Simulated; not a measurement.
BaTiO3, alloy series

Take BaTiO₃ in the cubic perovskite structure (space group Pm-3m, No. 221; a = 3.970 Å) as the base.

The other end (x = 1) is SrTiO₃ in the cubic perovskite structure (space group Pm-3m, No. 221): 11.78 Å³/atom, gap 1.85 eV.

Sr replaces a fraction x of Ba; each row is one arrangement (x, atoms in the cell, starting space group or random), fully relaxed.

Computed with Kohn–Sham DFT with the PBEsol functional, run with PAW and 420 eV plane waves, without spin-orbit coupling.

Notes on the quantities. gap character: in this cell's own zone, which can be folded.

```csv
case,mixing energy,gap character,shortest interatomic distance
base,–,–,1.985 Å
"x(Sr) = 0.5, 10 atoms, Fm-3m",+6 meV/atom,direct at Γ,1.966 Å
"x(Sr) = 0.5, 10 atoms, P4/mmm (arrangement B)",0 meV/atom,"indirect, M → Γ",1.929 Å
"x(Sr) = 0.5, 10 atoms, P4/mmm (arrangement A)",+3 meV/atom,"indirect, Z → Γ",1.964 Å
```

These are small ordered cells, not random alloys; other orderings at the same x differ. No phonon test of stability was made. The final runs are not spin-polarised. Many cubic perovskites are stable only at high temperature; tilts and polar distortions were not tested. This is not the structure that BaTiO3 has at room temperature and ambient pressure. k-point labels follow each cell's own Brillouin zone.
